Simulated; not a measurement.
Band offsets of CdSe less GaSb at a (110) junction, both in the zinc blende type (CdSe held in this type, which need not be the stable form) on the lattice of GaSb, plain interfaces, from a 7/7 superlattice relaxed at PBE. Every level ran on that geometry; hybrids on coarser meshes.

Levels used, each named beside its values: PBE (plane waves to 420 eV, PAW); HSE06 (plane waves to 420 eV, PAW); HSE06 with spin-orbit coupling (plane waves to 420 eV, PAW). Geometries and values that name no level are of the first. Values not marked SOC have no spin–orbit coupling. Its k-point mesh 7×5×1, Fermi–Dirac width 0.01 eV. HSE06 ran on meshes of its own (5×3×5, 4×3×1, 4×3×4); its edges and gaps are taken over the mesh and over extra points off it, mostly where PBE has its edges.

| level | valence offset (eV) | conduction offset (eV) | alignment |
|---|---|---|---|
| HSE06 | -1.47 | -0.49 | – |
| HSE06+SOC | -1.55 | -0.48 | type III |

Why is there no PBE row?

PBE closes the gap, or all but closes it, in a layer or in the superlattice, so band counts don't tell its edges and its line-up can't be trusted.
